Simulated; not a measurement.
Functionals compared on the clean (100) surface of rock-salt HfC (2x2 cell, cut with top plane C + Hf), in the program (plane waves, PAW). The structure was relaxed with PBE; the other rows are single points on it. Cutoff 420 eV (500 eV for r2SCAN).

Set-up: 32 atoms, 7.0 Å thick at the start (thin: gaps and levels are the slab's own); mesh 4x4x1; 0.1 eV smearing; dipole correction on; 16 atoms held, the rest relaxed; held to the start's symmetry, so lower structures may exist; no spin, no spin-orbit, no U. These notes are the PBE run's.

| functional | work function of the top face (eV) | rough cost of the single point |
|---|---|---|
| PBE | 3.98 | – |
| RPBE | … | roughly 110 core-seconds |
| r2SCAN | 4.07 | very roughly 4 core-minutes |

Complete the blanks.


- RPBE, work function of the top face (eV): 3.82

The program is an electronic-structure code.
